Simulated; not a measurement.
Computed with PBE (plane waves to 420 eV, PAW).

Planar average of the electrostatic potential across the slab, in eV from the Fermi level, for the (000-1) surface of wurtzite ZnO, O-terminated, Cl on every top atom (bottom of the slab: 2 H on 4 bottom sites):

(z (Å), V (eV)): (3.39, 6.33); (3.67, 6.33); (3.95, 6.33); (4.24, 6.33); (4.52, 6.33); (4.80, 6.33); (5.08, 6.33); (5.37, 6.33); (5.65, 6.33); (5.93, 6.32); (6.21, 6.31); (6.50, 6.27); (6.78, 6.19); (7.06, 6.00); (7.34, 5.57); (7.63, 4.55); (7.91, 4.28); (8.19, 4.31); (8.47, 2.88); (8.75, 0.25); (9.04, -2.47); (9.32, -5.05); (9.60, -6.95); (9.88, -9.16); (10.17, -8.79); (10.45, -5.54); (10.73, -0.49); (11.01, 2.34); (11.30, 1.51); (11.58, -1.89); (11.86, -5.58); (12.14, -7.95); (12.43, -10.21); (12.71, -10.15); (12.99, -6.65); (13.27, -1.63); (13.56, 2.01); (13.84, 1.98); (14.12, -0.66); (14.40, -4.56); (14.69, -7.43); (14.97, -9.41); (15.25, -10.45); (15.53, -8.32); (15.81, -3.48); (16.10, 0.75); (16.38, 2.20); (16.66, 0.60); (16.94, -3.24); (17.23, -6.66); (17.51, -8.57); (17.79, -10.39); (18.07, -9.63); (18.36, -5.67); (18.64, -1.10); (18.92, 1.99); (19.20, 1.40); (19.49, -1.82); (19.77, -5.83); (20.05, -8.67); (20.33, -11.23); (20.62, -11.45); (20.90, -8.16); (21.18, -2.82); (21.46, 1.58); (21.75, 2.54); (22.03, 0.70); (22.31, -3.26); (22.59, -5.72); (22.88, -5.58); (23.16, -2.91); (23.44, 1.40); (23.72, 4.15); (24.00, 5.08); (24.29, 5.44); (24.57, 5.58); (24.85, 5.63); (25.13, 5.66); (25.42, 5.67); (25.70, 5.67); (25.98, 5.68); (26.26, 5.68); (26.55, 5.68); (26.83, 5.68); (27.11, 5.68)

Set-up: 46 atoms, 14.5 Å thick at the start with caps and adatoms; mesh 4x4x1; 0.025 eV smearing; dipole correction on; 8 atoms held, the rest relaxed; held to the start's symmetry, so lower structures may exist; no spin (no spin-polarised run to compare, though such a face may carry moments), no spin-orbit, no U. The slab shows no gap over 0.04 eV on its mesh. It is one candidate, not shown to be the stable structure of the face.

The surface cell has an area of 37.26 Å². What dipole along the normal does the step between the two vacuum levels imply?

the top vacuum level lies 0.66 eV below the bottom one; p = −ε₀ A ΔV (ε₀ = 0.005526 e/(V·Å)) gives 0.14 e·Å a cell.
